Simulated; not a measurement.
TaC with two functionals, biaxial strain −1.86 %, plane normal [111], relaxed out of plane

The reference is TaC in the rock salt structure (space group Fm-3m, No. 225; a = 4.476 Å; relaxed with 0.1 eV smearing). Axes: x, y, z lie along the cube axes.

(Cell as relaxed with PBE.)

Levels (PAW): PBE (420 eV, scalar-relativistic without spin-orbit coupling); r2SCAN (500 eV, no SOC).

Each level relaxes its own structure.

```csv
base,PBE,r2SCAN
volume per atom,11.21 Å³,11.11 Å³
lattice parameter a,4.476 Å,4.462 Å
band gap,zero,zero
```

Now apply this change: compressive biaxial strain of 1.86 % in the plane normal to [111], as in epitaxy on a mismatched substrate; the out-of-plane cell vector and the atoms relax.

```csv
quantity,PBE,r2SCAN
shortest interatomic distance,2.221 Å,[?]
"pressure (mean of the normal stresses, compression positive)",8.2 GPa,[?]
ratio −ε⊥/ε∥,0.75,[?]
```

Task: What does r2SCAN give?

Result: 
- shortest interatomic distance, r2SCAN: 2.214 Å
- pressure (mean of the normal stresses, compression positive), r2SCAN: 8.7 GPa
- ratio −ε⊥/ε∥, r2SCAN: 0.73

PBE's shortest interatomic distance lies 0.007 Å above r2SCAN's (0.3 %); PBE's pressure lies 0.5 GPa below r2SCAN's. Neither level is exact; r2SCAN is the comparison here, not a measurement.

Stability against distortions was not tested. The final runs are not spin-polarised. An odd electron count without spin: TaC.
